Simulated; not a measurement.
AlH3 (R-3c, No. 167, 8 atoms in the cell; start mp-23933), treated with PBE0 (PAW).

Run with plane-wave cutoff 500 eV, 6×6×6 k mesh, gaussian smearing 0.02 eV, scalar-relativistic PAW data made under PBE.

Cell (relaxed with r²SCAN):

```xyz
8
Lattice="2.2163 1.2796 3.9205 -2.2163 1.2796 3.9205 0.0000 -2.5592 3.9205" Properties=species:S:1:pos:R:3 pbc="T T T"
Al     0.0000     0.0000     0.0000
Al     0.0000     0.0000     5.8808
H      1.3904    -0.1509     6.8609
H     -1.3904     0.1509     4.9006
H     -0.5646     1.2796     6.8609
H      0.5646    -1.2796     4.9006
H     -0.8259    -1.1287     6.8609
H      0.8259     1.1287     4.9006
```

Problem. Estimate the band gap that the calculation returns.

Solution. 
- band gap: 4.22 eV (on the SCF k mesh)

Note: cell and atoms aren't relaxed at this level (largest force component 0.03 eV/Å).

The computed numbers hold no vibrational or temperature effects.

It cost around 80 core-seconds (rough) of CPU time.

A start named mp-… is a Materials Project structure, which need not be a measured phase.

The program is an electronic-structure code.
